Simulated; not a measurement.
The reference is HgS in the zinc blende structure (space group F-43m, No. 216; a = 5.992 Å). Axes: x, y, z lie along the cube axes.

Structures relaxed with Kohn–Sham DFT with the PBE functional, run with PAW and 420 eV plane waves, no spin-orbit coupling.

Base:

Simulated powder pattern, Cu Kα, λ = 1.54184 Å (kinematic, ideal powder, no thermal factors, no anomalous dispersion; the 14 strongest lines at most, above 2 %, up to 2θ = 90°):

```tsv
2θ (°)	I/Imax (%)	hkl
25.75	100	(111)
29.82	35	(200)
42.68	52	(220)
50.52	49	(311)
52.94	10	(222)
61.95	8.7	(400)
68.23	20	(331)
70.26	13	(420)
78.15	18	(422)
83.91	16	(511)
```

After one change:

Simulated powder pattern, Cu Kα, λ = 1.54184 Å (kinematic, ideal powder, no thermal factors, no anomalous dispersion; the 14 strongest lines at most, above 2 %, up to 2θ = 90°):

| 2θ (°) | I/Imax (%) |
|---|---|
| 25.67 | 100 |
| 25.84 | 33 |
| 29.77 | 46 |
| 42.50 | 35 |
| 42.72 | 35 |
| 50.31 | 17 |
| 50.41 | 33 |
| 50.61 | 16 |
| 52.75 | 10 |
| 61.84 | 12 |
| 67.91 | 14 |
| 69.96 | 9.0 |
| 70.29 | 8.9 |
| 77.92 | 12 |

Task: Name the change that was made.
(A) biaxial strain −2.08 %, plane normal [111], relaxed out of plane
(B) biaxial strain −1.25 %, plane normal [111], relaxed out of plane
(C) biaxial strain +0.83 %, plane normal [111], relaxed out of plane
(D) biaxial strain +0.42 %, plane normal [111], relaxed out of plane

Result: D, biaxial strain +0.42 %, plane normal [111], relaxed out of plane. Its volume per atom is 27.02 Å³ against 26.89 Å³, and its space group is R3m (No. 160).

No phonon test of stability was made. The final runs are not spin-polarised.
